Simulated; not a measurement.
# MoGe2 (model structure, started from the MoSi2 type, I4/mmm, No. 139, 3 atoms in the cell): properties by level of theory

```json
[
 {"level (code)": "PBE", "equilibrium lattice constant a (Å)": "___", "c axis length (Å)": "8.290"},
 {"level (code)": "PBEsol", "equilibrium lattice constant a (Å)": "3.297", "c axis length (Å)": "8.188"},
 {"level (code)": "PBE-D3(BJ)", "equilibrium lattice constant a (Å)": "3.298", "c axis length (Å)": "8.193"}
]
```

Question: Fill in the missing entries.

Answer: 
- PBE, equilibrium lattice constant a (Å): 3.336

The program's density-functional and Hartree–Fock values are scalar-relativistic unless marked +SOC, with PAW data made under PBE.

Static lattice: no zero-point or thermal effects.

A model structure was made by putting elements into a prototype or built by hand; it is no filed structure, need not be a known phase, and can be a saddle point held by its symmetry.
